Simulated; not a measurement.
Mg2Sn under a change: x(W) = 0.75, 12 atoms, Cmmm

Start from Mg₂Sn (space group Fm-3m, No. 225; a = 6.746 Å).

The other end (x = 1) is Mg₂W (space group Fm-3m, No. 225; a hypothetical phase, not in the database extracts checked): 22.48 Å³/atom, gap zero; this end may not be an ambient phase.

Modification: a fraction x = 0.75 of the Sn sites is given to W, ordered in a cell of 12 atoms (starting symmetry Cmmm) and fully relaxed.

All numbers come from Kohn–Sham DFT with the PBEsol functional, run with PAW and 420 eV plane waves, no spin-orbit coupling. k-mesh 6×6×17 (Γ-centred); smearing 0.05 eV (Fermi–Dirac), for the changed cell.

```csv
quantity,base,changed,shift
volume per atom,25.58 Å³,19.15 Å³,-6.43 Å³
density,3.62 g/cm³,6.25 g/cm³,+2.63 g/cm³
shortest interatomic distance,292.1 pm,274.3 pm,-17.8 pm
band gap,zero,zero,–
mixing energy (to 0.01 eV only: unlike meshes or grids) (against an end that may be hypothetical),–,-0.59 eV/atom,–
deviation of the volume from the linear (Vegard-type) interpolation,–,-17.6 %,–
mean first-shell distances,–,"Sn–Mg 3.078 Å (end compound 2.921 Å), W–Mg 2.926 Å (end compound 2.798 Å)",–
```

Each cell is one ordered arrangement of few atoms, which overstates ordering effects compared with a random alloy. No phonon test of stability was made. All final runs are without spin polarisation. Mg8SnW3 and Mg2W have a high density of states at the Fermi level and may be magnetic at this level. Under x(W) = 0.75, 12 atoms, Cmmm the cell changed shape so far that it is another structure.
